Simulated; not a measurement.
Consider As vacancy in zinc-blende BAs, charge state -1. These are PBE, PAW (plane waves to 420 eV) values and carry that method's errors.

Cell of 64 host sites held at the relaxed PBE lattice; one k-point at (0.250, 0.250, 0.250); Fermi-Dirac width 0.01 eV, spin-polarised; finite-size errors left in. Energies are static. The charge state is imposed; whether it is stable for some Fermi level was not computed. Forms of the defect that were not tried may lie lower. On the k-point mesh the defect's levels are only partly filled at one site or more.

This geometry (a relaxed site, 3.57 eV above the lowest site run) came from a spin-restricted run:

```xyz
63
Lattice="9.6190 0.0000 0.0000 0.0000 9.6190 0.0000 0.0000 0.0000 9.6190" Properties=species:S:1:pos:R:3 pbc="T T T"
B      0.0021     0.0083     0.0143
B     -0.0830    -0.1014     4.8363
B      0.0036     4.8061     0.0152
B      0.0023     4.8254     4.8331
B      4.7958     0.0065     0.0145
B      4.7849     0.0248     4.8157
B      4.8075     4.8062     0.0092
B      4.8053     4.8118     4.8077
As     1.1977     1.2076     8.4195
As     1.1973     6.0165     3.6133
As     1.2106     6.0078     8.4236
As     6.0034     1.2077     3.6136
As     6.0127     1.2102     8.4285
As     6.0078     6.0079     3.6263
As     6.0062     6.0127     8.4222
B      0.0341     2.4499     2.4498
B      0.0144     2.4098     7.2051
B     -0.0083     7.2076     2.4077
B      0.0018     7.2191     7.2269
B      4.7886     2.4094     2.4305
B      4.7999     2.3965     7.2159
B      4.8109     7.2191     2.4181
B      4.8010     7.2189     7.2167
As     1.2207     3.5960     1.2483
As     1.2205     3.6064     5.9948
As     1.1892     8.4071     1.2042
As     1.2038     8.4386     5.9906
As     6.0078     3.5970     1.2197
As     5.9996     3.6051     6.0166
As     6.0068     8.4279     1.2144
As     5.9972     8.4298     6.0079
B      2.4196    -0.1027     2.3311
B      2.4006     0.0246     7.2015
B      2.4174     4.8254     2.4185
B      2.3915     4.8120     7.2212
B      7.2178     0.0086     2.4185
B      7.2175     0.0065     7.2112
B      7.2181     4.8060     2.4193
B      7.2123     4.8063     7.2236
As     3.5571     1.2088     1.2460
As     3.5512     1.2495     5.9672
As     3.6045     6.0222     1.2079
As     3.5983     6.0048     6.0142
As     8.4662     1.2112     1.2631
As     8.4493     1.2093     5.9732
As     8.4118     6.0038     1.2088
As     8.4108     6.0224     6.0204
B      2.3996     2.4105     0.0135
B      2.4064     2.5066     4.8235
B      2.3957     7.2114    -0.0067
B      2.4022     7.2181     4.8180
B      7.2345     2.3970     0.0317
B      7.2164     2.4103     4.8154
B      7.2101     7.2199     0.0070
B      7.1967     7.2121     4.8115
As     3.5787     3.6062     3.6367
As     3.6003     3.6051     8.4155
As     3.5741     8.4386     3.6190
As     3.5924     8.4296     8.4135
As     8.4503     3.5968     3.6367
As     8.4227     3.5972     8.4242
As     8.4083     8.4079     3.6052
As     8.4171     8.4279     8.4223
```
Cell charge -1.

What happens when spin polarisation is allowed, started from 2 μB about the defect?

The energy falls by 0.12 eV, to a state with an absolute moment of 2.86 μB; the restricted run missed it.
